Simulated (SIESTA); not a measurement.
# Short convergence ladders for a (110) slab of Li (cut from a parent of space group no. 229; 4 atoms in the cell)

```xyz
4
Lattice="3.0315 0.0000 0.0000 -4.0420 2.8581 0.0000 0.0000 0.0000 21.4256" Properties=species:S:1:pos:R:3 pbc="T T T"
Li     0.0000     0.0000     7.0000
Li     1.0105     1.4291     9.4752
Li     0.0000     0.0000    11.9504
Li     1.0105     1.4291    14.4256
```

Base method: GGA PBEsol, numerical atomic orbitals DZP, PseudoDojo PBEsol standard norm-conserving potentials (rewritten from UPF to PSML) (SIESTA).

Base settings: XC.functional = GGA; XC.authors = PBEsol; potentials = PseudoDojo PBEsol standard; PAO.BasisSize = DZP; PAO.EnergyShift = 0.005 Ry; MeshCutoff = 400 Ry; kgrid.MonkhorstPack = 17 17 1; OccupationFunction = MP; OccupationMPOrder = 0; ElectronicTemperature = 1160.45 K.

Core times come from one kind of shared machine, to one figure; runs under 30 s give none.

**The k-point mesh**

Only quantities that move along the ladder and can be compared are tabulated.

| kgrid.MonkhorstPack | free energy less the last step's (meV/atom) | largest difference of a force vector from the last step's (eV/Å) | core time / last (rough) |
|---|---|---|---|
| 3 3 1 | -64.19 | 0.116 | 1 |
| 5 5 1 | -3.25 | 0.048 | 0.8 |
| 7 7 1 | -3.51 | 0.035 | 1 |
| 10 10 1 | 0.70 | 0.009 | 1 |
| 13 13 1 | 0.10 | 0.016 | 1.0 |
| 17 17 1 | 0.71 | 0.004 | 1 |
| 18 18 1 | -0.76 | 0.002 | 1 |
| 25 25 1 | 0.19 | 0.003 | 0.8 |
| 48 48 1 | 0.00 | 0.000 | 1 |

Coarsest kgrid.MonkhorstPack that holds the forces within 0.01 eV/Å of the last step, with all finer ones: 17 17 1; the step before is off by 0.016 eV/Å.

Coarsest kgrid.MonkhorstPack that holds the free energy within 1 meV/atom of the last step, with all finer ones: 10 10 1; the step before is off by 3.5 meV/atom.

Two neighbours can agree and both be off: 5 5 1 and 7 7 1 differ by 0.26 meV/atom in the free energy, yet lie about 3.5 meV/atom from the last step.

**The depth of the slab**

On a (110) slab of Li (cut from a parent of space group no. 229; 1 atoms in the cell), and deeper slabs.

Surface energy = (E_slab − N e_bulk)/2A, with e_bulk from the bulk crystal on its finest mesh (3430 k-points); errors per atom of slab and bulk, whose meshes differ, grow with N.

The mesh stays at the base's, so the ladder's end is converged at best in this setting alone.

Only quantities that move along the ladder and can be compared are tabulated; forces are left out, as grid noise moves with the cell.

```csv
atoms,unrelaxed surface energy (J/m²),core time / last (rough)
1,0.533,–
2,0.551,0.08
3,0.548,0.04
4,0.553,0.09
5,0.549,0.2
6,0.554,0.2
8,0.556,0.3
11,0.557,1
```

Smallest size that holds the unrelaxed surface energy within 0.02 J/m² of the last step, with all finer ones: 2, at about 0.08 of the last step's time; the step before is off by 0.025 J/m².

On the base run: the starting cell has typed, rounded lattice constants, without a prior relaxation at this level. The slab is cut from that crystal, and its faces are unrelaxed. Its lattice was rescaled by up to half a per cent. Values carry the incompleteness of an atom-centred basis.
